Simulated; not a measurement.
O on the 1x1 (111) surface of fcc Rh, one in a 1x1 cell, started at the site 'bridge Rh-Rh (span 2.7 Å)'

The numbers are results of PBE (plane waves to 420 eV, PAW), not measurements.

Model: 5-atom slab, 6.5 Å thick at the start under the adsorbate (thin: gaps and levels are the slab's own), 12x12x1 mesh, Fermi-Dirac 0.1 eV, dipole correction, 2 atoms held, the rest relaxed; held to the start's symmetry, so lower structures may exist; no spin, no spin-orbit, no U, no dispersion correction. At the end it is bonded to 3 Rh. In PBE it is, or lies within 0.03 eV of, the lowest of the starts that converged.

```yaml
adsorption energy against ½ O2(g): -1.21 eV
work_function_of_the_top_face: 6.43 eV
change_of_the_work_function: 1.28 eV
change_of_the_step_from_the_bottom_to_the_top_vacuum_level_against_the_clean_slab: 1.28 eV
energy_released_by_relaxation: 1.32 eV
height of the binding atom over the mean of the host atoms within 0.3 Å of the top one: 1.165 Å
nearest_host_atoms_of_the_binding_atom: 3 Rh at 1.95 Å
largest_move_of_a_host_atom: 0.17 Å
note: in the relaxation the adsorbate left its starting site by 0.8 Å
cost: around 2.8 core-minutes (rough)
```

A negative adsorption energy means that the adsorbate is more stable on the surface than in its reference.
